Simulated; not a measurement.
Start of a relaxation of (ZnO)6/(CdO)6 wurtzite (0001) superlattice on ZnO (CdO held in this type, which need not be the stable form):

```
CELL_PARAMETERS angstrom
      3.27948     0.00000     0.00000
     -1.63974     2.84012     0.00000
      0.00000     0.00000    34.61180
ATOMIC_POSITIONS crystal
  Zn 0.33333 0.66667 0.00000
  O  0.33333 0.66667 0.05751
  Zn 0.66667 0.33333 0.07647
  O  0.66667 0.33333 0.13398
  Zn 0.33333 0.66667 0.15295
  O  0.33333 0.66667 0.21046
  Zn 0.66667 0.33333 0.22942
  O  0.66667 0.33333 0.28693
  Zn 0.33333 0.66667 0.30590
  O  0.33333 0.66667 0.36341
  Zn 0.66667 0.33333 0.38237
  O  0.66667 0.33333 0.43988
  Cd 0.33333 0.66667 0.46225
  O  0.33333 0.66667 0.53007
  Cd 0.66667 0.33333 0.55244
  O  0.66667 0.33333 0.62027
  Cd 0.33333 0.66667 0.64263
  O  0.33333 0.66667 0.71046
  Cd 0.66667 0.33333 0.73283
  O  0.66667 0.33333 0.80065
  Cd 0.33333 0.66667 0.82302
  O  0.33333 0.66667 0.89084
  Cd 0.66667 0.33333 0.91321
  O  0.66667 0.33333 0.98103
```

Computed with PBE (plane waves to 420 eV, PAW). Scalar-relativistic, without spin–orbit coupling. Its k-point mesh 12×12×1, Fermi–Dirac width 0.01 eV.

Held fixed: cell quantities a, b, angles; free forces relaxed under 0.02 eV/Å.

Problem. What does it relax into, and how much energy is released?

Solution. The energy falls by 1.873 eV, and the end has space group P3m1, which the start had and the run cannot lower.

```
CELL_PARAMETERS angstrom
      3.27948     0.00000     0.00000
     -1.63974     2.84012     0.00000
      0.00000     0.00000    35.39032
ATOMIC_POSITIONS crystal
  Zn 0.33333 0.66667 0.00270
  O  0.33333 0.66667 0.05870
  Zn 0.66667 0.33333 0.07781
  O  0.66667 0.33333 0.13382
  Zn 0.33333 0.66667 0.15292
  O  0.33333 0.66667 0.20895
  Zn 0.66667 0.33333 0.22803
  O  0.66667 0.33333 0.28406
  Zn 0.33333 0.66667 0.30319
  O  0.33333 0.66667 0.35915
  Zn 0.66667 0.33333 0.37852
  O  0.66667 0.33333 0.43358
  Cd 0.33333 0.66667 0.46392
  O  0.33333 0.66667 0.52476
  Cd 0.66667 0.33333 0.55547
  O  0.66667 0.33333 0.61620
  Cd 0.33333 0.66667 0.64692
  O  0.33333 0.66667 0.70768
  Cd 0.66667 0.33333 0.73832
  O  0.66667 0.33333 0.79921
  Cd 0.33333 0.66667 0.82967
  O  0.33333 0.66667 0.89085
  Cd 0.66667 0.33333 0.92104
  O  0.66667 0.33333 0.98352
```
